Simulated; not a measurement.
Start of a relaxation of (MgS)4/(MgSe)5 zinc blende (111) superlattice on MgSe (MgS and MgSe held in this type, which need not be the stable form):

```
CELL_PARAMETERS angstrom
      4.23909     0.00000     0.00000
     -2.11954     3.67116     0.00000
      0.00000     0.00000    29.97393
ATOMIC_POSITIONS crystal
  Mg 0.00000 0.00000 0.00000
  S  0.00000 0.00000 0.07924
  Mg 0.33333 0.66667 0.10566
  S  0.33333 0.66667 0.18490
  Mg 0.66667 0.33333 0.21132
  S  0.66667 0.33333 0.29056
  Mg 0.00000 0.00000 0.31697
  S  0.00000 0.00000 0.39622
  Mg 0.33333 0.66667 0.42263
  Se 0.33333 0.66667 0.50924
  Mg 0.66667 0.33333 0.53811
  Se 0.66667 0.33333 0.62471
  Mg 0.00000 0.00000 0.65358
  Se 0.00000 0.00000 0.74018
  Mg 0.33333 0.66667 0.76905
  Se 0.33333 0.66667 0.85566
  Mg 0.66667 0.33333 0.88453
  Se 0.66667 0.33333 0.97113
```

These are PBE (plane waves to 420 eV, PAW) values and carry that method's errors. Spin–orbit coupling is left out. Its k-point mesh 9×9×1, Fermi–Dirac width 0.01 eV.

Held fixed: cell quantities a, b, angles; free forces relaxed under 0.02 eV/Å.

Q: What does it relax into, and how much energy is released?

A: The energy falls by 0.121 eV, and the end has space group P3m1, which the start had and the run cannot lower.

```
CELL_PARAMETERS angstrom
      4.23909     0.00000     0.00000
     -2.11954     3.67116     0.00000
      0.00000     0.00000    29.98266
ATOMIC_POSITIONS crystal
  Mg 0.00000 0.00000 0.99924
  S  0.00000 0.00000 0.08158
  Mg 0.33333 0.66667 0.10497
  S  0.33333 0.66667 0.18727
  Mg 0.66667 0.33333 0.21070
  S  0.66667 0.33333 0.29299
  Mg 0.00000 0.00000 0.31642
  S  0.00000 0.00000 0.39871
  Mg 0.33333 0.66667 0.42198
  Se 0.33333 0.66667 0.50869
  Mg 0.66667 0.33333 0.53739
  Se 0.66667 0.33333 0.62413
  Mg 0.00000 0.00000 0.65281
  Se 0.00000 0.00000 0.73955
  Mg 0.33333 0.66667 0.76823
  Se 0.33333 0.66667 0.85496
  Mg 0.66667 0.33333 0.88367
  Se 0.66667 0.33333 0.97041
```
